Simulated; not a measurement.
**The (11-22) surface of hcp Lu in its 1x1 cell, outermost plane spacing 1.48 Å in the ideal cut**

Calculation: PBE (plane waves to 420 eV, PAW).

Set-up: 16 atoms, 10.3 Å thick at the start (thin: gaps and levels are the slab's own); mesh 6x6x1; 0.1 eV smearing; dipole correction on; all atoms relaxed; held to the start's symmetry, so lower structures may exist; no spin, no spin-orbit, no U.

```yaml
surface energy (mean of both faces): 1.21 J/m^2
surface_energy_before_relaxation: 1.24 J/m²
work_function_of_the_top_face: 3.11 eV
energy_released_by_relaxation: 0.17 eV
cost: about 18 core-minutes (a rough figure)
```
